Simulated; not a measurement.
# Formation energies alloys and ordered compounds: r2SCAN from PBE

Each is the energy of the compound less that of its elements in their usual solids (graphite, black P, α-B, solid Br, I and Hg) or diatomic gases, per atom. Values in eV/atom. Rows that turn metallic or change their spin order between the two levels are left out.

Computed with an electronic-structure code (plane waves, PAW), the program's default PAW set, cutoff 420 eV, 500 eV for r2SCAN. The structures are at rest with PBE; other levels are single points on them. Neutral cells; Fermi-Dirac smearing of at most 0.10 eV in the solids, energies taken to zero width. The lattices are those relaxed with PBE, so at other levels the solids can be strained, which adds to the spread. A dispersion term (D3(BJ), or D4 for r2SCAN) was computed beside these levels and is taken off wherever the name lacks it. No zero-point or thermal terms. Spin-orbit coupling is left out. Spin states are those reached from the starting moments, not proven ground states. The moment in row 2 is that of elemental Ni, whose site moment grows from 0.67 μB with PBE to 0.81 μB with r2SCAN; AlNi itself has none. † marks rows with a model cell or a structure that isn't matched here to a measured phase.

```
system                                spin state with PBE    PBE  r2SCAN
---------------------------  ----------------------------  -----  ------
1. TiPt3 (Cu3Au type)                 solids without spin  -0.85   -0.92
2. AlNi (CsCl type)          Ni: net moment 0.6 μB a cell  -0.65   -0.68
3. Nb3Sn (A15 (Cr3Si type))           solids without spin  -0.19     ___
4. BeAg (CsCl type) †                 solids without spin   0.16    0.19
5. Al2Cu (I4/mcm)                     solids without spin  -0.16   -0.16
6. AgAu (P4/mmm) †                    solids without spin  -0.06   -0.08
7. ZnCu (CsCl type)                   solids without spin  -0.09   -0.11
8. AlRu (CsCl type)                   solids without spin  -0.64   -0.71
```

Question: Use a least-squares line through the complete rows, the r2SCAN value on the PBE value, to estimate the missing value.

Answer: With x = the PBE value and y = the r2SCAN value, the seven complete rows give Σx = -2.29, Σy = -2.47, Σx² = 1.6175, Σxy = 1.7491. The slope is b = (nΣxy − ΣxΣy)/(nΣx² − (Σx)²) = 1.084 and the intercept a = (Σy − bΣx)/n = 0.002 eV/atom. The fitted rows themselves scatter about the line by 0.02 eV/atom (root mean square; median size 0.01), most for row 2 (0.02). For row 3, x = -0.19 gives y = 0.002 + (1.084) × (-0.19) = -0.20 eV/atom. The run itself gives -0.26 eV/atom, so the line misses by 0.06 eV/atom.

The program is a first-principles code.
